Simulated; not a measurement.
Terminations of the (100) surface of germanium, measured from the surface '1 pair of surface atoms bonded, H on every dangling bond'. Atoms come from or go to: B: alpha boron, C: graphite, Cl: ½ Cl2(g), Ge: germanium, H: ½ H2(g), Si: silicon. ΔE is the energy of forming the row's surface from that one (negative: more stable at these reservoirs); the vacuum level's shift is aligned on the shared bottom. No zero-point or thermal terms. These are constructed structures in small cells; real faces may alloy, dewet or reconstruct in larger ones, and not all known structures of the face are among them. Slabs of about 17 Å, Fermi-Dirac smearing of 0.025 eV. Bottom of the slabs: built like the top, H on every dangling bond, free. Relaxed from the named starts with such symmetry as they have, on meshes of like density; energies extrapolated to zero smearing; spin only where a row says so; no spin-orbit coupling, no U. Brackets mark spin-polarised runs, whose order is one that fits the cell. Where a second, spin-polarised start was run, the lower counts. A dash marks a value that is undefined for that row (no clear gap, or no work function of a gapped slab) or was not read reliably on its mesh.

These are PBE (plane waves to 420 eV, PAW) values and carry that method's errors.

```csv
surface,atoms added per 1x1,ΔE per 1x1 (eV),shift of the vacuum level (eV),work function (eV)
"1 pair of surface atoms bonded, Si on all atoms bonded under the surface atoms, H on every dangling bond","-1 Ge, +1 Si",0.08,-0.02,–
"1 pair of surface atoms bonded, C on one of 2 atoms under the surface, Cl on every dangling bond (like top atoms buckled by 1.0 Å)","+0.5 C, +1 Cl, -0.5 Ge, -1 H",-0.12,1.62,–
"1 pair of surface atoms bonded, Si on one of 2 atoms of the third shell, no caps","-0.5 Ge, -1 H, +0.5 Si",0.58,0.04,–
"1 pair of surface atoms bonded, Si on one of 2 surface atoms, no caps","-0.5 Ge, -1 H, +0.5 Si",0.71,0.22,–
"1 pair of surface atoms bonded, Si on all surface atoms, H on every dangling bond","-1 Ge, +1 Si",-0.06,-0.01,–
"1 pair of surface atoms bonded, Si on one of 2 surface atoms, Cl on every dangling bond","+1 Cl, -0.5 Ge, -1 H, +0.5 Si",-1.53,1.26,–
"1 pair of surface atoms bonded, B on one of 2 atoms under the surface, Cl on every dangling bond (like top atoms buckled by 0.6 Å) [spin start, no net moment]","+0.5 B, +1 Cl, -0.5 Ge, -1 H",-0.64,1.89,6.52
"1 pair of surface atoms bonded, Cl on a paired Ge at depth 0.0 Å, H on the other 1 dangling bonds","+0.5 Cl, -0.5 H",(withheld),0.99,–
"1 pair of surface atoms bonded, Si on one of 2 atoms under the surface, H on every dangling bond","-0.5 Ge, +0.5 Si",0.04,-0.01,–
"1 pair of surface atoms bonded, Cl on every dangling bond","+1 Cl, -1 H",-1.41,1.53,–
"1 pair of surface atoms bonded, Si on one of 2 surface atoms, H on every dangling bond","-0.5 Ge, +0.5 Si",(withheld),-0.01,–
"1 pair of surface atoms bonded, Si on one of 2 atoms of the third shell, H on every dangling bond","-0.5 Ge, +0.5 Si",0.07,-0.01,–
```

### Question
Some entries are withheld; supply them.

### Answer

- 1 pair of surface atoms bonded, Cl on a paired Ge at depth 0.0 Å, H on the other 1 dangling bonds, ΔE per 1x1 (eV): -0.73
- 1 pair of surface atoms bonded, Si on one of 2 surface atoms, H on every dangling bond, ΔE per 1x1 (eV): -0.03
